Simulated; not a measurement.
## Ti(Si,Ge)2: TiGeSi

A 24-atom cell of Ti(Si,Ge)2 started in the TiSi2 (C54) type structure, site fractions Si 0.500, Ge 0.500, short-range order -1.00 among the nearest mixed sites of the first mixed sublattice (0 is random, a negative value favours unlike neighbours), space group Fdd2 at the end, an ordered arrangement that its symmetry holds.

The mixing enthalpy is taken against the end members in the TiSi2 (C54) type type (which need not be the stable form of every end member), relaxed in the same cell and mesh.

Level of theory: PBE (plane waves to 420 eV, PAW). No spin–orbit coupling; the runs are not spin-polarised. Its k-point mesh 5×5×5, Fermi–Dirac width 0.05 eV.

| Quantity | Result |
|---|---|
| volume per atom | 15.15 Å³ |
| Si–Ti bonds (within 1.22 times the sum of covalent radii) | 2.740 Å on average, from 2.594 to 2.850 (40) |
| Ge–Ti bonds (within 1.22 times the sum of covalent radii) | 2.744 Å on average, from 2.605 to 2.850 (40) |
| mixing enthalpy per site of the mixed sublattice | 38 meV |
| departure of the mean lattice parameter from Vegard's line | under 0.15 %, inside the noise of the relaxations |

```yaml
crystal:
  lattice:
    - [-4.93770, 4.23479, -4.34752]
    - [4.93770, 4.23479, 4.34752]
    - [4.93770, 4.23479, -4.34752]
  atoms:
    - { symbol: Ti, position: [0.74843, 0.99843, 0.25000] }
    - { symbol: Ti, position: [0.99843, 0.49843, 0.50000] }
    - { symbol: Ti, position: [0.24843, 0.99843, 0.75000] }
    - { symbol: Ti, position: [0.49843, 0.49843, 0.00000] }
    - { symbol: Ti, position: [0.87343, 0.49843, 0.12500] }
    - { symbol: Ti, position: [0.12343, 0.99843, 0.37500] }
    - { symbol: Ti, position: [0.37343, 0.49843, 0.62500] }
    - { symbol: Ti, position: [0.62343, 0.99843, 0.87500] }
    - { symbol: Ge, position: [0.08496, 0.33496, 0.25000] }
    - { symbol: Ge, position: [0.33496, 0.83496, 0.50000] }
    - { symbol: Ge, position: [0.58496, 0.33496, 0.75000] }
    - { symbol: Ge, position: [0.83496, 0.83496, 0.00000] }
    - { symbol: Si, position: [0.41661, 0.66661, 0.25000] }
    - { symbol: Si, position: [0.66661, 0.16661, 0.50000] }
    - { symbol: Si, position: [0.91661, 0.66661, 0.75000] }
    - { symbol: Si, position: [0.16661, 0.16661, 0.00000] }
    - { symbol: Si, position: [0.79161, 0.66661, 0.37500] }
    - { symbol: Si, position: [0.04161, 0.16661, 0.62500] }
    - { symbol: Si, position: [0.29161, 0.66661, 0.87500] }
    - { symbol: Si, position: [0.54161, 0.16661, 0.12500] }
    - { symbol: Ge, position: [0.45996, 0.33496, 0.37500] }
    - { symbol: Ge, position: [0.70996, 0.83496, 0.62500] }
    - { symbol: Ge, position: [0.95996, 0.33496, 0.87500] }
    - { symbol: Ge, position: [0.20996, 0.83496, 0.12500] }
```
